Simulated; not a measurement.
Input and output of a self-consistent single point for Ti4AlN3 (P6_3/mmc, 16 atoms in the cell) (unnamed code).

Method of the run: PBEsol-D3BJ-ATM, default PAW files made with PBE (plane waves; the unnamed code).

```yaml
crystal:
  lattice:
    - [2.99100, 0.00000, 0.00000]
    - [-1.49550, 2.59028, 0.00000]
    - [0.00000, 0.00000, 23.39600]
  atoms:
    - { symbol: Al, position: [0.33333, 0.66667, 0.25000] }
    - { symbol: Al, position: [0.66667, 0.33333, 0.75000] }
    - { symbol: N, position: [0.00000, 0.00000, 0.00000] }
    - { symbol: N, position: [0.00000, 0.00000, 0.50000] }
    - { symbol: Ti, position: [0.00000, 0.00000, 0.15470] }
    - { symbol: Ti, position: [0.00000, 0.00000, 0.65470] }
    - { symbol: Ti, position: [0.00000, 0.00000, 0.34530] }
    - { symbol: Ti, position: [0.00000, 0.00000, 0.84530] }
    - { symbol: Ti, position: [0.33333, 0.66667, 0.05420] }
    - { symbol: Ti, position: [0.66667, 0.33333, 0.55420] }
    - { symbol: Ti, position: [0.33333, 0.66667, 0.44580] }
    - { symbol: Ti, position: [0.66667, 0.33333, 0.94580] }
    - { symbol: N, position: [0.66667, 0.33333, 0.10496] }
    - { symbol: N, position: [0.33333, 0.66667, 0.60496] }
    - { symbol: N, position: [0.66667, 0.33333, 0.39504] }
    - { symbol: N, position: [0.33333, 0.66667, 0.89504] }
```

Reference input (self-consistent single point, DFT, PBEsol, plane waves, default PAW files made with PBE): basis.ecutwfc = 420 eV; kpoints.mp_grid.grid = 9 9 1; hamiltonian.xc = pbesol; hamiltonian.pseudopotentials = {kind: paw} (the program's default PAW files); scf.occupations.method = gaussian; scf.occupations.width = 0.136 eV. This run's input differs from it in these lines:

```diff
@@ -29,2 +29,3 @@
   xc: pbesol
+  dispersion: d3bjatm
   pseudopotentials: { kind: paw }
```

The program printed (abridged):

```
SCF iter   1: F=—  HF=-23143.298512 eV  |F-HF|=—  |Δ(HF+E_count)|=         —  Δρ=1.07e-2  dr2=2.21e-1  ethr=1.77e-3  ⟨swp⟩=4.5  Hψ=3660  notcnv=0
all-band conjugate gradients solve this SCF's bands
preconditioner: auto → Kerker (q_TF=auto, 2.588 Å⁻¹)
SCF iter   2: F=—  HF=-23143.253391 eV  |F-HF|=—  |Δ(HF+E_count)|=   4.51e-2  Δρ=3.69e-3  dr2=3.29e-2  ethr=1.67e-4  ⟨swp⟩=2.0  Hψ=1336  notcnv=0
   [... lines left out ...]
SCF iter   5: F=—  HF=-23143.246899 eV  |F-HF|=—  |Δ(HF+E_count)|=   1.11e-4  Δρ=1.18e-4  dr2=1.38e-4  ethr=1.02e-6  ⟨swp⟩=2.0  Hψ=956  notcnv=0
SCF iter   6: F=—  HF=-23143.246876 eV  |F-HF|=—  |Δ(HF+E_count)|=   2.29e-5  Δρ=3.97e-5  dr2=1.32e-5  ethr=1.05e-7  ⟨swp⟩=2.0  Hψ=1049  notcnv=0
SCF iter   7: F=—  HF=-23143.246893 eV  |F-HF|=—  |Δ(HF+E_count)|=   1.70e-5  Δρ=1.18e-5  dr2=7.93e-7  ethr=1.00e-8  ⟨swp⟩=2.0  Hψ=1164  notcnv=0
SCF iter   8: F=-23143.246893 eV  HF=-23143.246893 eV  |F-HF|=2.33e-8  |Δ(HF+E_count)|=   7.72e-8  Δρ=2.49e-6  dr2=2.93e-8  ethr=7.58e-11  ⟨swp⟩=10.5  Hψ=3912  notcnv=0
SCF 1 converged in 8 iterations: F = -23143.246893 eV  dr2 = 2.93e-8
Free energy (F): -23143.246893 eV
Internal energy: -23143.202337 eV  (E = F + TS)
E sigma→0 (E₀):  -23143.224615 eV
Entropy (-TS):   -0.044556 eV (-2.785 meV/atom)
Fermi energy:    14.539877 eV
--- Forces (eV/Å), atoms counted from 1 ---
  atom   1  Al    -0.00000000    -0.00000000     0.00000000
  atom   2  Al     0.00000000     0.00000000     0.00000000
  atom   3  N     -0.00000000     0.00000000     0.00000000
  atom   4  N      0.00000000    -0.00000000     0.00000000
  atom   5  Ti     0.00000000     0.00000000    -0.53779295
  atom   6  Ti    -0.00000000    -0.00000000    -0.53779295
  atom   7  Ti     0.00000000     0.00000000     0.53779295
  atom   8  Ti     0.00000000    -0.00000000     0.53779295
   [... lines left out ...]
  atom  16  N      0.00000000     0.00000000    -0.33865842
--- Stress (GPa, compression-positive) ---
      -10.935036       0.000000       0.000000
        0.000000     -10.935036      -0.000000
        0.000000      -0.000000     -10.353958
  P = ⅓ Tr σ = -10.7413 GPa (-107.413 kbar)
  The stress holds the Pulay correction. Without it, at fixed plane waves, as pw.x and ABINIT print it: P = -11.0645 GPa
```

The run converged in 8 iterations. Against the reference run the pressure goes from -5.91 to -10.74 GPa and the largest force goes from 0.516 to 0.538 eV/Å.

The starting cell comes from a database of published, mostly measured structures (it also holds non-ambient and calculated ones), without a prior relaxation at this level. Spin polarisation is off, so a magnetic state, if there is one, cannot be reached. With a pressure of about -11 GPa the cell is away from its equilibrium volume at this level. The unnamed code's pressure includes its estimate of the finite-basis (Pulay) stress.

Keys are those of the unnamed code.
